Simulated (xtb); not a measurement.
xtb 6.7.1, GFN2-xTB: Zr(Cp)2(Me) ([CH3][Zr+2].c1cc[cH-]c1.c1cc[cH-]c1), charge 0, multiplicity 2, 25 atoms. The geometry is a generated start, not checked to be a minimum at this level.

```json
{
  "run_flags": "--grad",
  "method": "GFN2-xTB",
  "--acc": "1 (default)",
  "--etemp (K)": "300 (default)",
  "basis_functions": "67",
  "valence_electrons": "61"
}
```

```xyz
25

Zr     0.1224     0.2966     0.0317
C      1.2609    -1.6327     1.0979
C     -0.1184    -1.9415     1.1485
C     -0.7582    -0.9885     1.9736
C      0.2335    -0.1059     2.4666
C      1.4804    -0.5081     1.9316
H      2.0344    -2.2514     0.6503
H     -0.5830    -2.8266     0.7310
H     -1.7951    -1.0230     2.2978
H      0.0865     0.6565     3.2251
H      2.4473    -0.1003     2.2051
C     -1.5947    -0.8768    -1.3894
C     -0.3658    -0.9601    -2.0781
C      0.0278     0.3530    -2.4306
C     -0.9643     1.2456    -1.9535
C     -1.9581     0.4865    -1.2854
H     -2.2150    -1.7162    -1.0955
H      0.1176    -1.8760    -2.4056
H      0.8607     0.6177    -3.0755
H     -1.0211     2.3061    -2.1743
H     -2.9133     0.8653    -0.9312
C      1.2268     2.2258     0.2299
H      1.1239     2.6826     1.2318
H      0.9512     3.0149    -0.4889
H      2.3138     2.0564     0.0871
```

Charge 0 and multiplicity 2 are set for this test and not shown to be the ground state. GFN-xTB has no spin term: --uhf 1 sets the occupations alone.

One run each on 1 thread. Values of broydamp tried: 0.02, 0.05, 0.1, 0.2, 0.4 (default), 0.6, 0.8, 1.

Task: How does the count of SCC iterations change with broydamp, and where is it least?

Result: Fewest SCC iterations, within one of each other: 0.2 with 14, 0.4 (default) with 13. The count rises to 23 at 0.02. All converge to one solution.

```json
[
 {"broydamp": "0.02", "SCC iterations": "23", "end": "same solution"},
 {"broydamp": "0.05", "SCC iterations": "20", "end": "same solution"},
 {"broydamp": "0.1", "SCC iterations": "18", "end": "same solution"},
 {"broydamp": "0.2", "SCC iterations": "14", "end": "same solution"},
 {"broydamp": "0.4 (default)", "SCC iterations": "13", "end": "same solution"},
 {"broydamp": "0.6", "SCC iterations": "15", "end": "same solution"},
 {"broydamp": "0.8", "SCC iterations": "17", "end": "same solution"},
 {"broydamp": "1", "SCC iterations": "16", "end": "same solution"}
]
```
